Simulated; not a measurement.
Troubleshooting the program: a failed run on MnS (Fm-3m, 2 atoms in the cell). The aim is a self-consistent single point with DFT, PBE, plane waves, default PAW files.

Cell that was meant: a = 3.5909 Å, b = 3.5909 Å, c = 3.5909 Å, α = 60.00°, β = 60.00°, γ = 60.00°.

Part of the input:

Input:
```yaml
  spin_polarized: true
scf:
  occupations:
    method: mv
    width: 0.0073 Ry
output:
  forces: true
```

Log, with long lists cut:

```
Error: YAML parse error: error: line 20 column 13: unknown occupation method `mv` (expected fermi_dirac | gaussian | methfessel_paxton | cold | fixed | tetrahedron | tetrahedron_uncorrected | explicit)
  --> <input>:20:13
   |
18 | scf:
19 |   occupations:
20 |     method: mv
   |             ^ unknown occupation method `mv` (expected fermi_dirac | gaussian | methfessel_paxton | cold | fixed | tetrahedron | tetrahedron_uncorrected | explicit)
21 |     width: 0.0073 Ry
22 | output:
   |
```

**Question.** Read the log: what does the program object to, and what is the fix?

**Answer.** The fault is a value that the program does not know. The key takes a closed list of words, and names differ between codes. Elsewhere `mv` stands for Marzari–Vanderbilt (cold) smearing, so the fix that keeps the method is `cold`. `fermi_dirac` is accepted too, but is a different smearing. The program stopped before any SCF iteration.

The sound input it was made from differs as follows (other fixes are possible):
```diff
-    method: mv
+    method: fermi_dirac
```

With that input, the run converged in 9 iterations: free energy E − TS (on the zero of these files) -4801.8725 eV; Fermi level (on the code's own zero) 11.50 eV; pressure 0.92 GPa; size of the cell's spin moment 4.48 μB (DFT, PBE, plane waves, default PAW files).

On the sound input: the starting cell was generated: these elements placed on a structure prototype, without a prior relaxation; it need not be a known phase or ordering of this composition. With one magnetic atom in the cell only a parallel order is possible. The program's pressure includes its estimate of the finite-basis (Pulay) stress.
